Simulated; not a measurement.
Start of a relaxation of graphene-covered Cu-slab on MoTe2 (a run towards one local minimum of the spacing) (MoTe2 trigonal-prismatic (1H); the planes next to the gap being Te below and C above; layers strained to one cell):

```xyz
99
Lattice="9.2697 0.0000 0.0000 -4.6348 8.0278 0.0000 0.0000 0.0000 33.7400" Properties=species:S:1:pos:R:3 pbc="T T T"
Te     1.9864     0.3823     9.0000
Te     1.3242     3.8228     9.0000
Te     0.6621     7.2632     9.0000
Te     4.6348     2.6759     9.0000
Te     3.9727     6.1164     9.0000
Te     7.9454     1.5291     9.0000
Te    -1.9864     4.9696     9.0000
Mo     0.6621     1.9114    10.8100
Mo     0.0000     5.3518    10.8100
Mo     3.9727     0.7645    10.8100
Mo     3.3106     4.2050    10.8100
Mo     2.6485     7.6455    10.8100
Mo     6.6212     3.0582    10.8100
Mo    -3.3106     6.4987    10.8100
Te     1.9864     0.3823    12.6200
Te     1.3242     3.8228    12.6200
Te     0.6621     7.2632    12.6200
Te     4.6348     2.6759    12.6200
Te     3.9727     6.1164    12.6200
Te     7.9454     1.5291    12.6200
Te    -1.9864     4.9696    12.6200
C      1.4261     0.4117    15.5200
C      0.7131     2.8818    15.5200
C      0.0000     5.3518    15.5200
C     -0.7130     7.8219    15.5200
C      3.2087     2.2643    15.5200
C      2.4957     4.7343    15.5200
C      1.7826     7.2044    15.5200
C      5.7044     1.6467    15.5200
C      4.9914     4.1168    15.5200
C      4.2783     6.5869    15.5200
C      8.2001     1.0292    15.5200
C     -1.7826     3.4993    15.5200
C     -2.4957     5.9694    15.5200
C      0.0000     0.0000    15.5200
C     -0.7130     2.4701    15.5200
C     -1.4261     4.9402    15.5200
C     -2.1392     7.4103    15.5200
C      1.7826     1.8526    15.5200
C      1.0696     4.3227    15.5200
C      0.3565     6.7927    15.5200
C      4.2783     1.2350    15.5200
C      3.5653     3.7051    15.5200
C      2.8522     6.1752    15.5200
C      6.7740     0.6175    15.5200
C      6.0610     3.0876    15.5200
C      5.3479     5.5577    15.5200
Cu     1.4261     0.4117    18.6200
Cu     0.7131     2.8818    18.6200
Cu     0.0000     5.3518    18.6200
Cu    -0.7130     7.8219    18.6200
Cu     3.2087     2.2643    18.6200
Cu     2.4957     4.7343    18.6200
Cu     1.7826     7.2044    18.6200
Cu     5.7044     1.6467    18.6200
Cu     4.9914     4.1168    18.6200
Cu     4.2783     6.5869    18.6200
Cu     8.2001     1.0292    18.6200
Cu    -1.7826     3.4993    18.6200
Cu    -2.4957     5.9694    18.6200
Cu    -3.5653     6.9986    20.6600
Cu     0.3565     1.4409    20.6600
Cu    -0.3565     3.9110    20.6600
Cu    -1.0696     6.3811    20.6600
Cu     2.8522     0.8234    20.6600
Cu     2.1392     3.2934    20.6600
Cu     1.4261     5.7635    20.6600
Cu     5.3479     0.2058    20.6600
Cu     4.6348     2.6759    20.6600
Cu     3.9218     5.1460    20.6600
Cu     3.2087     7.6161    20.6600
Cu     7.1305     2.0584    20.6600
Cu     6.4175     4.5285    20.6600
Cu     0.0000     0.0000    22.7000
Cu    -0.7130     2.4701    22.7000
Cu    -1.4261     4.9402    22.7000
Cu    -2.1392     7.4103    22.7000
Cu     1.7826     1.8526    22.7000
Cu     1.0696     4.3227    22.7000
Cu     0.3565     6.7927    22.7000
Cu     4.2783     1.2350    22.7000
Cu     3.5653     3.7051    22.7000
Cu     2.8522     6.1752    22.7000
Cu     6.7740     0.6175    22.7000
Cu     6.0610     3.0876    22.7000
Cu     5.3479     5.5577    22.7000
Cu     1.4261     0.4117    24.7400
Cu     0.7131     2.8818    24.7400
Cu     0.0000     5.3518    24.7400
Cu    -0.7130     7.8219    24.7400
Cu     3.2087     2.2643    24.7400
Cu     2.4957     4.7343    24.7400
Cu     1.7826     7.2044    24.7400
Cu     5.7044     1.6467    24.7400
Cu     4.9914     4.1168    24.7400
Cu     4.2783     6.5869    24.7400
Cu     8.2001     1.0292    24.7400
Cu    -1.7826     3.4993    24.7400
Cu    -2.4957     5.9694    24.7400
```

These are PBE+D3(BJ) (plane waves to 420 eV, PAW) values and carry that method's errors. Spin–orbit coupling is left out; the runs are not spin-polarised. Its k-point mesh 4×4×1, Fermi–Dirac width 0.05 eV. A dipole correction is on.

Held fixed: the whole cell; x and y of atoms 74, 75, 76, 77, 78, 79, 80, 81, 82, 83, 84, 85, 86, 87, 88, 89, 90, 91, 92, 93, 94, 95, 96, 97, 98, 99 are held; free forces relaxed under 0.02 eV/Å.

Problem. What does it relax into, and how much energy is released?

Solution. The energy falls by 2.047 eV, and the end has space group P3, which the start had and the run cannot lower; the largest move of an atom within the cell is 0.338 Å (Te4).

```xyz
99
Lattice="9.2697 0.0000 0.0000 -4.6348 8.0278 0.0000 0.0000 0.0000 33.7400" Properties=species:S:1:pos:R:3 pbc="T T T"
Te     1.9867     0.3828     8.6654
Te     1.3229     3.8224     8.6657
Te     0.6631     7.2623     8.6657
Te     4.6348     2.6759     8.6615
Te     3.9730     6.1158     8.6654
Te     7.9448     1.5292     8.6654
Te    -1.9860     4.9709     8.6657
Mo     0.6618     1.9114    10.4826
Mo     0.0000     5.3519    10.4840
Mo     3.9742     0.7656    10.4804
Mo     3.3108     4.2032    10.4804
Mo     2.6486     7.6452    10.4826
Mo     6.6195     3.0590    10.4804
Mo    -3.3104     6.4990    10.4826
Te     1.9900     0.3838    12.2956
Te     1.3267     3.8214    12.2969
Te     0.6620     7.2661    12.2969
Te     4.6348     2.6759    12.2965
Te     3.9722     6.1125    12.2956
Te     7.9423     1.5315    12.2956
Te    -1.9888     4.9681    12.2969
C      1.4258     0.4118    15.8415
C      0.7128     2.8816    15.8356
C      0.0000     5.3519    15.8359
C     -0.7132     7.8219    15.8272
C      3.2084     2.2643    15.8140
C      2.4958     4.7345    15.8272
C      1.7829     7.2042    15.8356
C      5.7046     1.6464    15.8140
C      4.9916     4.1171    15.8140
C      4.2786     6.5871    15.8415
C      8.2001     1.0288    15.8415
C     -1.7825     3.4991    15.8272
C     -2.4957     5.9697    15.8356
C      0.0000     0.0000    15.8418
C     -0.7128     2.4702    15.8330
C     -1.4259     4.9401    15.8308
C     -2.1392     7.4100    15.8330
C      1.7825     1.8526    15.8268
C      1.0696     4.3229    15.8308
C      0.3563     6.7926    15.8308
C      4.2782     1.2348    15.8103
C      3.5651     3.7054    15.8103
C      2.8520     6.1754    15.8330
C      6.7740     0.6174    15.8268
C      6.0613     3.0876    15.8103
C      5.3480     5.5578    15.8268
Cu     1.4273     0.4118    18.6215
Cu     0.7143     2.8825    18.6225
Cu     0.0000     5.3519    18.6224
Cu    -0.7128     7.8224    18.6235
Cu     3.2100     2.2646    18.6249
Cu     2.4960     4.7339    18.6235
Cu     1.7814     7.2051    18.6225
Cu     5.7034     1.6476    18.6249
Cu     4.9911     4.1155    18.6249
Cu     4.2778     6.5858    18.6215
Cu     8.1994     1.0302    18.6215
Cu    -1.7832     3.4992    18.6235
Cu    -2.4956     5.9680    18.6225
Cu    -3.5654     6.9985    20.6370
Cu     0.3566     1.4408    20.6370
Cu    -0.3563     3.9110    20.6379
Cu    -1.0697     6.3808    20.6379
Cu     2.8519     0.8231    20.6385
Cu     2.1391     3.2937    20.6388
Cu     1.4259     5.7637    20.6379
Cu     5.3477     0.2057    20.6388
Cu     4.6348     2.6759    20.6402
Cu     3.9217     5.1464    20.6385
Cu     3.2087     7.6162    20.6370
Cu     7.1309     2.0583    20.6385
Cu     6.4177     4.5284    20.6388
Cu     0.0000     0.0000    22.6679
Cu    -0.7131     2.4701    22.6684
Cu    -1.4261     4.9402    22.6688
Cu    -2.1392     7.4103    22.6684
Cu     1.7826     1.8526    22.6686
Cu     1.0696     4.3227    22.6688
Cu     0.3565     6.7927    22.6688
Cu     4.2783     1.2350    22.6691
Cu     3.5653     3.7051    22.6691
Cu     2.8522     6.1752    22.6684
Cu     6.7740     0.6175    22.6686
Cu     6.0609     3.0876    22.6691
Cu     5.3479     5.5577    22.6686
Cu     1.4261     0.4117    24.7045
Cu     0.7131     2.8818    24.7048
Cu     0.0000     5.3519    24.7050
Cu    -0.7131     7.8219    24.7050
Cu     3.2087     2.2642    24.7051
Cu     2.4957     4.7343    24.7050
Cu     1.7826     7.2044    24.7048
Cu     5.7044     1.6467    24.7051
Cu     4.9914     4.1168    24.7051
Cu     4.2783     6.5869    24.7045
Cu     8.2001     1.0292    24.7045
Cu    -1.7826     3.4993    24.7050
Cu    -2.4957     5.9694    24.7048
```
